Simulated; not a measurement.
A periodic cell of AgCl (rock salt) whose third vector is tilted, so that it holds one planar fault; atoms relaxed along the normal.

```xyz
16
Lattice="5.6117 0.0000 0.0000 0.0000 3.9681 0.0000 0.0000 0.3307 15.8723" Properties=species:S:1:pos:R:3 pbc="T T T"
Ag     0.0000     0.0000    14.8128
Cl     2.8058     0.0000    14.8354
Ag     2.8058     1.9840     1.0595
Cl     0.0000     1.9840     1.0369
Ag     0.0000     0.0000     2.9863
Cl     2.8058     0.0000     3.0004
Ag     2.8058     1.9840     4.9805
Cl     0.0000     1.9840     4.9743
Ag     0.0000     0.0000     6.9460
Cl     2.8058     0.0000     6.9504
Ag     2.8058     1.9840     8.9263
Cl     0.0000     1.9840     8.9218
Ag     0.0000     0.0000    10.8917
Cl     2.8058     0.0000    10.8980
Ag     2.8058     1.9840    12.8860
Cl     0.0000     1.9840    12.8718
```

k-points: Γ-centred 5×7×2 mesh; occupations: Fermi-Dirac, 0.050 eV; spin polarisation not allowed. Scalar-relativistic, no spin-orbit coupling.

**Question.** By how much is the crystal slipped, and what fault energy does PBE give against the unslipped cell?

**Answer.** On the {110} plane the upper crystal moved by 1/12 of 1/2<110>, a shift of (0.00, 0.33) Å; the fault energy is 24 mJ/m² at the held height of the stack.
